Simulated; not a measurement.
**Relaxation of the atoms of a (111) slab of Pt (cut from a parent of space group no. 225; 20 atoms in the cell) at several settings**

```
Pt
1.0
    5.66010     0.00000     0.00000
    2.83005     4.90179     0.00000
    0.00000     0.00000    25.10630
Pt
20
Direct
  0.83333   0.83333   0.31865
  0.33333   0.33333   0.31865
  0.83333   0.33333   0.31865
  0.33333   0.83333   0.31865
  0.50000   0.50000   0.40932
  0.00000   0.00000   0.40932
  0.50000   0.00000   0.40932
  0.00000   0.50000   0.40932
  0.16667   0.16667   0.50000
  0.66667   0.66667   0.50000
  0.16667   0.66667   0.50000
  0.66667   0.16667   0.50000
  0.83333   0.83333   0.59068
  0.33333   0.33333   0.59068
  0.83333   0.33333   0.59068
  0.33333   0.83333   0.59068
  0.50000   0.50000   0.68136
  0.00000   0.00000   0.68136
  0.50000   0.00000   0.68136
  0.00000   0.50000   0.68136
```

Base: the program with PBE, PAW files. Its settings: kpoints.mp_grid.grid = 6 6 1; hamiltonian.xc = pbe; hamiltonian.pseudopotentials = {kind: paw} (the program's default PAW files); scf.occupations.method = methfessel_paxton; scf.occupations.width = 0.272 eV.

Each line gives the change from the base single point and the result:

- atoms moved at random; relax: default → atoms; relax.f_tol: default → 0.03 eV/Å: pressure averaged over the cell with its vacuum -3.12 GPa; largest force (vector length) 0.030 eV/Å; relaxation steps 4; free energy against the base single point -1.7 meV/atom.
- atoms moved at random; relax: default → atoms; relax.f_tol: default → 0.1 eV/Å: pressure averaged over the cell with its vacuum -3.12 GPa; largest force (vector length) 0.030 eV/Å; relaxation steps 4; free energy against the base single point -1.7 meV/atom.
- relax: default → atoms: pressure averaged over the cell with its vacuum -3.10 GPa; largest force (vector length) 0.004 eV/Å; relaxation steps 3; free energy against the base single point -1.7 meV/atom.

The starting cell comes from a database of computed structures (which also holds hypothetical and non-ambient phases and stackings), without a prior relaxation at this level. The slab is cut from that crystal, and its faces are unrelaxed in the base single point; the three relaxations move all atoms at a fixed cell. Its lattice was rescaled in the plane by a random factor within 2.5 % of one. Spin polarisation is off.

Keys are those of the program.
